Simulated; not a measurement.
**Pulling apart bcc Mo on a (210) plane**

A periodic column of 17 atoms of bcc Mo on a (210) plane, 12.0 Å high with a cross-section of 22.34 Å², is opened rigidly by δ between two planes (Mo and Mo) that lie 0.71 Å apart in the crystal; no atom relaxes. E is the energy per area over the closed crystal. It reaches 6.55 J/m² at δ = 3.5 Å and 6.746 J/m² at 7 Å, which is taken as W, the work of separation into unrelaxed faces. Rose's binding relation, made for metals, has E = W·[1 - (1 + t)·exp(-t)] with t = δ/λ, so each row gives a t, and t should be a line through zero in δ. At large t a small error in W moves t much: 1 % in W is about 0.05 at t = 3. Calculation: PBE (plane waves to 420 eV, PAW). All rows share a 13×6×4 k mesh and Fermi-Dirac smearing of 0.1 eV (energies taken to zero smearing), without spin polarisation or spin-orbit coupling.

```
δ (Å)     t  E (J/m²)
-----  ----  --------
0.30   0.47     0.539
0.45   0.70     1.049
0.60   0.93     1.612
0.80   1.24     2.365
1.00   1.54     3.065
1.70      ?         ?
```

**Question.** Using a straight line, estimate the missing t at δ = 1.70 from the other rows, showing the fit.

**Answer.** With u = δ - 0.63, the rows have u = -0.33000, -0.18000, -0.03000, 0.17000, 0.37000. Means: u 0, t 0.976. About the means, the sum of products is 0.47160 and the sum of squares of u is 0.30800; the slope is their ratio. Least squares gives t = 0.976 + 1.531·u. Residuals (row less fit): -0.001, 0.000, 0.000, 0.004, -0.002; standard error 0.003 (degrees of freedom: 3). The slope gives λ = 0.65 Å, and the line's value at δ = 0 is 0.01, where the relation has zero. The relation's largest opening stress is W/(e·λ) = 6.746/(2.718 × 0.65) × 10 = 38 GPa; the steepest step between computed openings has 38 GPa. At the withheld row, u = 1.07000, so t = 0.976 + 1.531 × 1.07000 = 2.614. The calculation gives 2.56, 0.054 below the prediction (2.6 % of the range of t in the table). The row lies outside the fitted rows, so this is an extrapolation.

 Openings of 0.15, 1.3, 2.2 and 2.8 Å were run too and aren't shown. Only series are tabulated where E rises all the way to W of 0.6 J/m² or more and the shown t lie near a line through zero, so the table doesn't show how often the relation holds.

In energy, the predicted t means E = 6.746 × [1 - (1 + 2.61)·exp(-2.61)] = 4.96 J/m², against 4.89 J/m² from the run.

Each row is one calculation, so residuals can be the form's limits or numerical noise.
